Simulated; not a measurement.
MoP2, element substitutions

Base system: MoP₂ (space group Cmc2_1, No. 36; a = 3.124 Å, b = 11.142 Å, c = 4.952 Å; a cell from a computed database, its experimental status unchecked).

Each row replaces one element on all its sites; cell and atoms are relaxed.

Level of theory: PBEsol/PAW, no SOC.

Problem. Only one of these changes the space group of the base. Which?
(A) P → Si
(B) P → Cl
(C) P → Bi

Solution. A, P → Si. Computed: P → Si: Cmcm (No. 63); P → Cl: Cmc2_1 (No. 36); P → Bi: Cmc2_1 (No. 36)

Stability against distortions was not tested. As relaxed here, MoSi2, MoCl2 and Bi2Mo are hypothetical phases, not in the database extracts checked. No Hubbard U is applied, and correlation can decide whether such a compound is a metal. The final runs are not spin-polarised. MoSi2 and MoCl2 changed shape markedly on relaxing and may have left the parent's structure type; in MoSi2 the c axis shrank from 5.36 Å at the start to 4.11 Å. MoCl2 has a high density of states at the Fermi level and may be magnetic at this level.
